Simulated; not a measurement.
The reference is BP in the zinc blende structure (space group F-43m, No. 216).

```
CELL_PARAMETERS angstrom
      0.00000     2.26828     2.26828
      2.26828     0.00000     2.26828
      2.26828     2.26828     0.00000
ATOMIC_POSITIONS crystal
  B  0.00000 0.00000 0.00000
  P  0.25000 0.25000 0.25000
```

Cartesian axes are those of the cell as printed.

The values are results of Kohn–Sham DFT with the r2SCAN functional, run with PAW and 500 eV plane waves, spin-orbit coupling left out, not measurements.

For the base:

| Property | Value |
|---|---|
| Shortest interatomic distance | 1.964 Å |
| Valley order | a point along ⟨100⟩, about 1.2 Å⁻¹ from Γ 1.41 eV |
| Valence-band top at Γ | 0.00, 0.00, 0.00 eV |

Now apply this change: tensor shear ε_xy = +0.29 % (engineering shear γ = 0.0058), atoms relaxed at fixed cell.

Q: What does the calculation give for the shortest interatomic distance after the change?

A: The shortest interatomic distance drops by 0.0026 Å to 1.962 Å.

Q: Estimate the effect on the energy relative to the base.

A: The energy stays essentially unchanged.

Q: What happens to the band gap?

A: The indirect band gap narrows from 1.41 eV to 1.38 eV, both read on a 12 × 12 × 12 k-mesh. The lowest conduction-band point on that mesh lies along [001], about 1.2 Å⁻¹ from Γ.

Q: Predict the new valence-band top at Γ.

A: The valence-band top at Γ (three highest levels, from the VBM) goes from 0.00, 0.00, 0.00 eV to 0.00, -0.03, -0.05 eV.

The levels and masses belong to the bands next to the band gap. The changed cell carries an imposed strain. Stability against distortions was not tested.
